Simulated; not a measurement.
Cell and atoms of amorphous germanium (Ge40):

```
Ge
1.0
   10.31199     0.52912     0.53299
    0.52912     9.53945     0.06262
    0.53299     0.06262     9.58110
Ge
40
Direct
  0.74913   0.12520   0.33456
  0.25240   0.80961   0.06177
  0.46071   0.96002   0.10233
  0.00745   0.48215   0.61263
  0.02732   0.98608   0.92613
  0.53624   0.32244   0.41828
  0.49380   0.88299   0.36826
  0.67198   0.73880   0.53761
  0.32801   0.70888   0.34682
  0.82213   0.86970   0.67974
  0.09639   0.61413   0.93561
  0.86089   0.80022   0.93271
  0.71491   0.92377   0.15563
  0.29366   0.40248   0.03709
  0.07583   0.41714   0.35311
  0.96805   0.38031   0.94692
  0.23158   0.86928   0.74414
  0.05699   0.75579   0.60360
  0.30147   0.47519   0.46909
  0.51240   0.20805   0.03805
  0.89528   0.29004   0.20005
  0.25973   0.12511   0.67034
  0.75960   0.55023   0.91916
  0.63801   0.29190   0.65277
  0.43621   0.58561   0.11903
  0.76452   0.68384   0.27854
  0.41732   0.26047   0.79913
  0.31531   0.50881   0.73479
  0.01576   0.21133   0.73457
  0.23865   0.21683   0.23313
  0.45329   0.71042   0.71308
  0.01155   0.63077   0.20804
  0.38452   0.13318   0.42290
  0.77180   0.17576   0.99260
  0.74803   0.51219   0.66141
  0.09251   0.82955   0.33472
  0.84022   0.11221   0.58704
  0.66070   0.45347   0.18923
  0.07177   0.05030   0.17514
  0.54732   0.74836   0.94035
```

The numbers are results of PBE, scalar-relativistic without spin-orbit coupling (plane waves to 420 eV, PAW), not measurements. Neutral PBE cell, which sets geometry, pressure and energy: sampling: a 2×2×2 Γ-centred mesh; Fermi-Dirac width 0.05 eV; no spin polarisation.

Preparation: random packing, a CHGNet melt and quench, and a DFT relaxation. The hot cell started wider than the set density and was brought back towards it in steps. It is the lowest in DFT energy of 4 quenches. It is a model cell: composition and starting density were chosen by hand, and all elements were melted together. No dispersion term was used. A short ab initio anneal came between quench and relaxation. Its density started from a set value of 5.15 and ended at 5.15 g/cm³. Cooling (nominally 19 K/ps over its main leg) ran many orders faster than in experiment, which tends to leave more defects and strain. Values belong to this one cell and scatter from quench to quench. The volume was held where the preparation left it and the shape relaxed.

Question: Give the pressure, the energy against reference phases and the spacing of the highest filled and lowest empty levels.

Answer: 
```yaml
Pressure on a 2×2×2 Γ-centred mesh: -1.60 GPa
Largest force and stress component on that mesh (the relaxation ran on one k-point at (1/4, 1/4, 1/4)): 0.40 eV/Å and 2.2 GPa
Energy relative to germanium (lowest mix at this level among the phases computed, not always the ambient ones): 0.278 eV/atom
Gap on a 2×2×2 Γ-centred mesh (PBE): within the smearing (under twice its width)
```

Question: At PBE and the zone centre, how localised are the states just below and above the Fermi level (participation number: the atoms over which a state spreads)?

Answer: The highest filled state is spread over 25.6 atoms' worth, largest on Ge1, with weights by element (charge in smoothed Voronoi cells) Ge 1.00. The lowest empty state is spread over 29.0 atoms' worth, largest on Ge1, with weights by element (charge in smoothed Voronoi cells) Ge 1.00.

The levels at the Fermi energy are partly filled. A closed spacing in one fast-quenched cell at PBE doesn't show the material to be a metal.

Neighbours within Ge-Ge 2.85 Å count as bonded.

A PBE run started with 1 μB on atoms that lack a bond or may hold spare charge lost its moments; other starts weren't tried.
